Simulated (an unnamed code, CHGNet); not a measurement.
## Segregation of P: Si (diamond structure), Σ9 (114) [1-10] symmetric tilt

One P atom replaces one Si atom in a bicrystal of 63 atoms (one solute to 63 Å² of one boundary, a high coverage); atoms relaxed, cell held. Energies count from the site farthest from both boundaries, which lies only 5.2 Å away; negative means that the solute is drawn to the site. The cell is neutral, and spin is allowed where the electrons are odd. 

Levels: PBE (unnamed code, plane waves, PAW) and the machine-learned potential CHGNet 0.3.0. Spin-orbit coupling is left out.

```json
[
 {"distance (Å)": "0.01", "PBE (eV)": "-0.59", "CHGNet (eV)": "-0.27"},
 {"distance (Å)": "0.25", "PBE (eV)": "-0.24", "CHGNet (eV)": "-0.10"},
 {"distance (Å)": "0.98", "PBE (eV)": "0.17", "CHGNet (eV)": "-0.07"},
 {"distance (Å)": "1.95", "PBE (eV)": "0.31", "CHGNet (eV)": "0.04"},
 {"distance (Å)": "5.17", "PBE (eV)": "0.00", "CHGNet (eV)": "0.00"}
]
```
